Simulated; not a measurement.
Gap of wurtzite MgSe, (11-20) cell, strained to GaAs (MgSe held in this type, which need not be the stable form; held in plane at the lattice of GaAs), on one geometry relaxed at PBE.

Levels used, each named beside its values: r2SCAN (plane waves to 500 eV, PAW); HSE06 (plane waves to 420 eV, PAW). Geometries and values that name no level are of the first. No spin–orbit coupling. Its k-point mesh 5×5×7, Fermi–Dirac width 0.01 eV. HSE06 ran on meshes of its own (3×3×5); its edges and gaps are taken over the mesh and over extra points off it, mostly where PBE has its edges.

```tsv
level	gap (eV)
r2SCAN	(withheld)
HSE06	3.52
```

Question: Fill in the missing entries.

Answer: 
- r2SCAN, gap (eV): 3.25
